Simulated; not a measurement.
A frame of ab initio MD of a melt of C$_{138}$ on one leg of its quench (3334 K at the leg's start), 375 fs into this leg, kinetic temperature 3243 K, at a set volume. The leg lasts 0.4 ps and starts with fresh velocities, so the frame isn't in equilibrium. It is a model cell: composition and starting density were chosen by hand, and all elements were melted together.

```xyz
138
Lattice="10.7139 0.0000 0.0000 0.0000 10.7139 0.0000 0.0000 0.0000 10.7139" Properties=species:S:1:pos:R:3 pbc="T T T"
C      3.4392     2.2043     7.8523
C      1.7457     1.7362    -0.4993
C      2.0624     5.7254    -0.2144
C      8.8685     6.0564     2.2977
C      3.2389     5.2365     3.0827
C      4.5175     3.4650     1.1273
C      3.0872    10.1373     4.2305
C     10.1328     7.0426     5.0244
C      6.5873     6.5773     9.0020
C      4.4577     1.4588     3.5950
C      6.9896     8.9154     0.7954
C      4.1941    10.6444     3.1764
C      2.5264     5.0707     8.1645
C      4.3771    10.7556    -0.4276
C      0.4504    10.1278     2.8669
C      5.3548     4.2140     2.0428
C      8.8714     6.5585     8.3181
C      9.5274     7.8915     2.2286
C      8.7952     6.4725     5.5322
C     -0.5287     8.3888     7.0169
C     -0.6912     2.7680     6.2713
C      1.8991     2.7525     3.8213
C      4.4543     3.0269     7.1080
C      0.1045     5.1506     9.3573
C      2.4416     8.9506     8.2781
C      3.9287     2.5600     1.8430
C      6.6985    11.7311     9.3028
C      7.8569     4.9217     1.9714
C      0.1065     4.9689     1.0970
C      1.6058     5.0389     1.0636
C      5.7761     9.5978     1.0233
C      9.3151     1.4936     1.3419
C      8.5492    10.0398     9.8287
C      9.5629     8.4603     0.8602
C      8.9406    11.0831     3.8861
C      1.5668     9.4922     8.9958
C      9.6982     2.8943     7.5403
C      0.5729     1.9086     0.0079
C      9.4030     3.6771    -0.6055
C      8.1539    10.0746     4.1012
C      2.4088     0.4242     1.3969
C      0.5528     5.8310     3.0495
C      6.5984    10.3746     3.7039
C     -0.6125    10.3218     5.7638
C      6.3398     8.0949     5.4122
C      2.5932     8.2005     0.5708
C     10.3528     5.8766     2.0881
C      7.0374     5.1349     8.7478
C      7.0638     7.6631     1.5945
C      3.4410    10.2935     1.9690
C      2.4962     6.4517     6.1111
C      3.2621     8.6305     7.2776
C      6.9015     1.1174     3.3043
C      8.0650     5.1914     5.5207
C      6.1066    10.3228     7.0683
C      2.3446     6.8747     4.8270
C      8.4478     5.2616     8.4880
C      3.1621     0.8718     8.1722
C     -0.6173     4.9094    -0.1578
C      0.0801     8.4829     0.3289
C      7.7114     0.5238    -0.6529
C     10.6069     8.5578     3.2071
C      3.6462    10.7537     5.4590
C      3.6842     7.7012     0.9104
C      7.8388     7.4823     8.9238
C     10.3023    10.8761     4.3618
C      7.0407     0.4590     6.6308
C      7.6116     2.7618     5.4608
C      6.1060     6.7426     1.6920
C      0.8187     6.6325     4.3085
C      6.4985     3.3608     2.5740
C      6.0400     2.0507     3.1502
C      0.3887     9.3814     9.7014
C      6.5817     5.2492     6.2245
C      5.4707     9.9073     3.2289
C      6.2569     4.5474     7.4294
C      0.6225     1.0739     4.6280
C      8.7548     2.2925     2.3977
C      9.7229     3.3823     5.0938
C      3.6372     2.4898     3.0689
C      1.5001     5.3944     9.1947
C      7.5120     1.5708     6.0743
C      5.0240     8.5381     3.2181
C      9.5553     4.3430     8.5517
C      4.7503     3.3312    -0.3778
C      3.2688     7.2451     8.2211
C      7.8451     3.4766     2.3678
C      8.7036     1.6456    -0.2132
C      4.8726     6.3096     4.1920
C     -0.9083     7.3852     7.6798
C      2.5681     9.3710     2.9466
C      5.2865     5.1835     5.1428
C      4.6820     7.4981     1.8648
C      4.6485     1.2938     5.1895
C      2.5193     6.2026     7.3395
C      0.2098     1.8088     6.1020
C      1.1411     0.7811     2.2411
C      4.5024    10.1575     0.8380
C      9.9329     8.5339     4.5999
C      3.1438     6.8419    10.5627
C      4.0705     9.3437     6.4796
C      5.5317     3.5976     7.8185
C      1.7445     5.1594     2.6614
C      8.1947     7.3049     2.3162
C      9.9659     2.0883     9.9555
C      3.2133     3.7202     7.8338
C      8.3552     8.7831     4.5392
C      0.0213     3.4600     4.0850
C      8.2904     3.8778     5.2815
C     10.7713     1.4839     1.2255
C      3.5209     6.4766     3.6755
C      7.9707     3.2619    -0.6632
C      4.0260     7.0634     9.3881
C      5.6330     9.0229     6.2420
C      1.2917     8.8376     2.6888
C      1.2791     8.4555     0.9399
C      4.5755     2.6188     5.7240
C      4.4132    -0.0752     8.8544
C      2.2749     0.7053     9.3746
C      5.5832    10.7046     8.3010
C      6.8573     4.1475     9.7958
C     -0.1902     0.5728     6.8536
C      1.2372     1.3878     3.5950
C      5.6782     3.6195     9.5788
C      7.8657     7.5512     5.0364
C      8.1565     1.3634     3.2606
C      9.9596     2.0306     8.4156
C      1.2505     3.7902     3.3797
C      6.4820     5.3827     1.7296
C     10.0478    10.3365     9.5210
C      8.2786     8.9421     0.1996
C     10.1943     0.6436     8.2334
C     10.3028     9.0101     5.7513
C      5.3456     6.7498     9.4020
C      5.6252     7.5481     4.0965
C      2.7937     0.9525     0.1369
C      5.0976     3.9553     4.7705
C      3.9577     4.1432     3.3806
```

Calculation: PBE, scalar-relativistic without spin-orbit coupling (plane waves to 420 eV, PAW). Sampling: the zone centre alone; Fermi-Dirac width 0.1 eV; no spin polarisation. One k-point is coarse where levels lie close to the Fermi energy, as here: forces can move by some tenths of an eV/Å on a denser mesh.

### Question
Give the forces on the atoms.

### Answer

```json
[
 {"atom": "C1", "Fx": "-0.09", "Fy": "2.35", "Fz": "1.12"},
 {"atom": "C2", "Fx": "4.34", "Fy": "-1.75", "Fz": "-3.21"},
 {"atom": "C3", "Fx": "2.10", "Fy": "-0.59", "Fz": "3.98"},
 {"atom": "C4", "Fx": "-4.04", "Fy": "-4.72", "Fz": "-1.03"},
 {"atom": "C5", "Fx": "-5.92", "Fy": "2.38", "Fz": "0.85"},
 {"atom": "C6", "Fx": "1.58", "Fy": "-0.35", "Fz": "-6.30"},
 {"atom": "C7", "Fx": "3.18", "Fy": "0.64", "Fz": "-2.15"},
 {"atom": "C8", "Fx": "-0.41", "Fy": "-2.38", "Fz": "-2.65"},
 {"atom": "C9", "Fx": "2.02", "Fy": "0.70", "Fz": "0.57"},
 {"atom": "C10", "Fx": "4.67", "Fy": "-1.32", "Fz": "2.15"},
 {"atom": "C11", "Fx": "-0.96", "Fy": "-1.00", "Fz": "2.11"},
 {"atom": "C12", "Fx": "0.54", "Fy": "5.32", "Fz": "1.42"},
 {"atom": "C13", "Fx": "-0.43", "Fy": "-5.94", "Fz": "-1.24"},
 {"atom": "C14", "Fx": "-3.73", "Fy": "0.71", "Fz": "1.49"},
 {"atom": "C15", "Fx": "-1.26", "Fy": "-0.07", "Fz": "0.81"},
 {"atom": "C16", "Fx": "5.20", "Fy": "2.23", "Fz": "1.25"},
 {"atom": "C17", "Fx": "-2.65", "Fy": "4.62", "Fz": "1.23"},
 {"atom": "C18", "Fx": "1.27", "Fy": "5.21", "Fz": "-2.77"},
 {"atom": "C19", "Fx": "0.21", "Fy": "1.04", "Fz": "-5.33"},
 {"atom": "C20", "Fx": "0.15", "Fy": "-2.79", "Fz": "0.57"},
 {"atom": "C21", "Fx": "3.12", "Fy": "0.76", "Fz": "-2.65"},
 {"atom": "C22", "Fx": "4.22", "Fy": "-4.60", "Fz": "-2.46"},
 {"atom": "C23", "Fx": "-2.76", "Fy": "-1.36", "Fz": "0.62"},
 {"atom": "C24", "Fx": "-0.14", "Fy": "-2.37", "Fz": "-2.38"},
 {"atom": "C25", "Fx": "-0.30", "Fy": "-2.14", "Fz": "-1.04"},
 {"atom": "C26", "Fx": "-2.36", "Fy": "-0.04", "Fz": "-6.10"},
 {"atom": "C27", "Fx": "-1.56", "Fy": "-2.10", "Fz": "-1.53"},
 {"atom": "C28", "Fx": "1.13", "Fy": "1.89", "Fz": "0.48"},
 {"atom": "C29", "Fx": "0.44", "Fy": "2.08", "Fz": "-2.72"},
 {"atom": "C30", "Fx": "-2.38", "Fy": "1.75", "Fz": "-1.10"},
 {"atom": "C31", "Fx": "0.47", "Fy": "-0.36", "Fz": "-0.71"},
 {"atom": "C32", "Fx": "1.91", "Fy": "2.30", "Fz": "-2.06"},
 {"atom": "C33", "Fx": "2.58", "Fy": "-0.97", "Fz": "3.95"},
 {"atom": "C34", "Fx": "-3.22", "Fy": "-0.48", "Fz": "1.55"},
 {"atom": "C35", "Fx": "1.87", "Fy": "1.66", "Fz": "-1.32"},
 {"atom": "C36", "Fx": "-1.29", "Fy": "2.25", "Fz": "2.12"},
 {"atom": "C37", "Fx": "-2.26", "Fy": "8.49", "Fz": "3.80"},
 {"atom": "C38", "Fx": "-7.01", "Fy": "-0.53", "Fz": "1.40"},
 {"atom": "C39", "Fx": "-1.91", "Fy": "0.72", "Fz": "-3.33"},
 {"atom": "C40", "Fx": "-8.70", "Fy": "-4.94", "Fz": "0.13"},
 {"atom": "C41", "Fx": "0.01", "Fy": "1.55", "Fz": "0.44"},
 {"atom": "C42", "Fx": "4.22", "Fy": "5.71", "Fz": "7.22"},
 {"atom": "C43", "Fx": "6.24", "Fy": "4.60", "Fz": "0.89"},
 {"atom": "C44", "Fx": "4.42", "Fy": "2.73", "Fz": "1.72"},
 {"atom": "C45", "Fx": "-0.83", "Fy": "-1.77", "Fz": "-1.36"},
 {"atom": "C46", "Fx": "-6.75", "Fy": "0.78", "Fz": "-2.89"},
 {"atom": "C47", "Fx": "-4.43", "Fy": "-2.50", "Fz": "0.59"},
 {"atom": "C48", "Fx": "1.50", "Fy": "0.96", "Fz": "-1.54"},
 {"atom": "C49", "Fx": "1.99", "Fy": "2.19", "Fz": "0.71"},
 {"atom": "C50", "Fx": "-0.53", "Fy": "-0.26", "Fz": "-0.18"},
 {"atom": "C51", "Fx": "-0.41", "Fy": "1.54", "Fz": "-6.50"},
 {"atom": "C52", "Fx": "2.16", "Fy": "-1.38", "Fz": "1.39"},
 {"atom": "C53", "Fx": "-4.69", "Fy": "-5.43", "Fz": "1.98"},
 {"atom": "C54", "Fx": "-2.84", "Fy": "2.20", "Fz": "2.79"},
 {"atom": "C55", "Fx": "0.61", "Fy": "-2.59", "Fz": "-0.67"},
 {"atom": "C56", "Fx": "-1.97", "Fy": "-2.73", "Fz": "-1.33"},
 {"atom": "C57", "Fx": "2.80", "Fy": "0.74", "Fz": "-1.53"},
 {"atom": "C58", "Fx": "1.12", "Fy": "0.49", "Fz": "4.24"},
 {"atom": "C59", "Fx": "2.03", "Fy": "-1.28", "Fz": "0.73"},
 {"atom": "C60", "Fx": "2.23", "Fy": "3.14", "Fz": "-5.46"},
 {"atom": "C61", "Fx": "2.13", "Fy": "0.72", "Fz": "-2.39"},
 {"atom": "C62", "Fx": "-2.21", "Fy": "0.22", "Fz": "-1.21"},
 {"atom": "C63", "Fx": "0.98", "Fy": "-3.21", "Fz": "0.93"},
 {"atom": "C64", "Fx": "5.78", "Fy": "-4.60", "Fz": "4.03"},
 {"atom": "C65", "Fx": "-1.50", "Fy": "-2.35", "Fz": "-0.91"},
 {"atom": "C66", "Fx": "0.07", "Fy": "-1.12", "Fz": "0.26"},
 {"atom": "C67", "Fx": "2.09", "Fy": "3.72", "Fz": "-2.93"},
 {"atom": "C68", "Fx": "-1.85", "Fy": "-4.34", "Fz": "2.17"},
 {"atom": "C69", "Fx": "-4.77", "Fy": "-2.14", "Fz": "-1.01"},
 {"atom": "C70", "Fx": "-1.91", "Fy": "-1.54", "Fz": "0.07"},
 {"atom": "C71", "Fx": "-4.46", "Fy": "-5.70", "Fz": "1.93"},
 {"atom": "C72", "Fx": "-4.58", "Fy": "2.83", "Fz": "-1.80"},
 {"atom": "C73", "Fx": "-3.34", "Fy": "-0.23", "Fz": "2.20"},
 {"atom": "C74", "Fx": "-1.38", "Fy": "-0.27", "Fz": "-2.84"},
 {"atom": "C75", "Fx": "-2.88", "Fy": "-2.72", "Fz": "-0.44"},
 {"atom": "C76", "Fx": "5.35", "Fy": "5.24", "Fz": "-0.78"},
 {"atom": "C77", "Fx": "-5.68", "Fy": "1.50", "Fz": "6.38"},
 {"atom": "C78", "Fx": "-2.68", "Fy": "2.15", "Fz": "1.14"},
 {"atom": "C79", "Fx": "2.64", "Fy": "3.40", "Fz": "-4.26"},
 {"atom": "C80", "Fx": "-3.83", "Fy": "3.41", "Fz": "5.99"},
 {"atom": "C81", "Fx": "-1.18", "Fy": "-1.63", "Fz": "2.35"},
 {"atom": "C82", "Fx": "-1.45", "Fy": "-0.19", "Fz": "0.34"},
 {"atom": "C83", "Fx": "1.69", "Fy": "-5.31", "Fz": "-1.15"},
 {"atom": "C84", "Fx": "1.67", "Fy": "-2.27", "Fz": "0.13"},
 {"atom": "C85", "Fx": "-5.05", "Fy": "-0.97", "Fz": "6.27"},
 {"atom": "C86", "Fx": "-1.84", "Fy": "3.73", "Fz": "-5.25"},
 {"atom": "C87", "Fx": "0.89", "Fy": "2.12", "Fz": "-2.54"},
 {"atom": "C88", "Fx": "-3.21", "Fy": "0.85", "Fz": "3.56"},
 {"atom": "C89", "Fx": "2.50", "Fy": "1.93", "Fz": "3.11"},
 {"atom": "C90", "Fx": "0.86", "Fy": "0.87", "Fz": "-0.47"},
 {"atom": "C91", "Fx": "2.63", "Fy": "0.41", "Fz": "4.55"},
 {"atom": "C92", "Fx": "3.54", "Fy": "4.61", "Fz": "0.56"},
 {"atom": "C93", "Fx": "2.11", "Fy": "1.48", "Fz": "1.59"},
 {"atom": "C94", "Fx": "-4.78", "Fy": "1.03", "Fz": "-1.52"},
 {"atom": "C95", "Fx": "3.54", "Fy": "1.33", "Fz": "4.48"},
 {"atom": "C96", "Fx": "2.04", "Fy": "-7.40", "Fz": "-2.48"},
 {"atom": "C97", "Fx": "-2.32", "Fy": "-0.99", "Fz": "-1.67"},
 {"atom": "C98", "Fx": "2.44", "Fy": "-0.84", "Fz": "-1.90"},
 {"atom": "C99", "Fx": "-1.64", "Fy": "-8.30", "Fz": "-6.34"},
 {"atom": "C100", "Fx": "-0.54", "Fy": "-0.18", "Fz": "-0.26"},
 {"atom": "C101", "Fx": "2.44", "Fy": "1.45", "Fz": "-4.07"},
 {"atom": "C102", "Fx": "-1.95", "Fy": "-2.51", "Fz": "4.39"},
 {"atom": "C103", "Fx": "2.85", "Fy": "-4.07", "Fz": "-2.15"},
 {"atom": "C104", "Fx": "4.34", "Fy": "-0.55", "Fz": "0.23"},
 {"atom": "C105", "Fx": "1.19", "Fy": "5.45", "Fz": "-3.59"},
 {"atom": "C106", "Fx": "-2.64", "Fy": "-0.16", "Fz": "0.22"},
 {"atom": "C107", "Fx": "4.89", "Fy": "-3.40", "Fz": "0.65"},
 {"atom": "C108", "Fx": "-3.17", "Fy": "2.03", "Fz": "0.47"},
 {"atom": "C109", "Fx": "2.93", "Fy": "0.68", "Fz": "-1.54"},
 {"atom": "C110", "Fx": "1.20", "Fy": "-0.98", "Fz": "1.98"},
 {"atom": "C111", "Fx": "0.33", "Fy": "-2.02", "Fz": "1.82"},
 {"atom": "C112", "Fx": "0.53", "Fy": "0.25", "Fz": "2.72"},
 {"atom": "C113", "Fx": "1.37", "Fy": "-1.81", "Fz": "0.56"},
 {"atom": "C114", "Fx": "-0.49", "Fy": "1.11", "Fz": "0.39"},
 {"atom": "C115", "Fx": "-2.32", "Fy": "0.26", "Fz": "-2.81"},
 {"atom": "C116", "Fx": "2.20", "Fy": "0.26", "Fz": "4.74"},
 {"atom": "C117", "Fx": "2.38", "Fy": "0.96", "Fz": "-2.44"},
 {"atom": "C118", "Fx": "-3.69", "Fy": "2.35", "Fz": "1.73"},
 {"atom": "C119", "Fx": "-1.08", "Fy": "1.56", "Fz": "-2.87"},
 {"atom": "C120", "Fx": "5.79", "Fy": "0.88", "Fz": "1.02"},
 {"atom": "C121", "Fx": "7.12", "Fy": "-2.09", "Fz": "0.71"},
 {"atom": "C122", "Fx": "-0.06", "Fy": "-1.31", "Fz": "-1.25"},
 {"atom": "C123", "Fx": "5.92", "Fy": "5.96", "Fz": "-3.17"},
 {"atom": "C124", "Fx": "-2.96", "Fy": "-1.97", "Fz": "-5.89"},
 {"atom": "C125", "Fx": "-2.44", "Fy": "4.58", "Fz": "2.88"},
 {"atom": "C126", "Fx": "8.13", "Fy": "0.58", "Fz": "0.20"},
 {"atom": "C127", "Fx": "1.65", "Fy": "-6.96", "Fz": "7.95"},
 {"atom": "C128", "Fx": "-3.04", "Fy": "1.35", "Fz": "0.09"},
 {"atom": "C129", "Fx": "-2.43", "Fy": "0.17", "Fz": "1.27"},
 {"atom": "C130", "Fx": "-2.35", "Fy": "-0.89", "Fz": "-4.09"},
 {"atom": "C131", "Fx": "2.64", "Fy": "3.14", "Fz": "-2.36"},
 {"atom": "C132", "Fx": "0.42", "Fy": "-0.92", "Fz": "-0.86"},
 {"atom": "C133", "Fx": "1.06", "Fy": "4.02", "Fz": "8.91"},
 {"atom": "C134", "Fx": "-1.84", "Fy": "1.59", "Fz": "-0.54"},
 {"atom": "C135", "Fx": "-2.77", "Fy": "1.55", "Fz": "3.62"},
 {"atom": "C136", "Fx": "-0.56", "Fy": "-1.50", "Fz": "0.07"},
 {"atom": "C137", "Fx": "-5.77", "Fy": "-4.95", "Fz": "-0.44"},
 {"atom": "C138", "Fx": "5.81", "Fy": "-4.35", "Fz": "0.81"}
]
```
(forces in eV/Å)
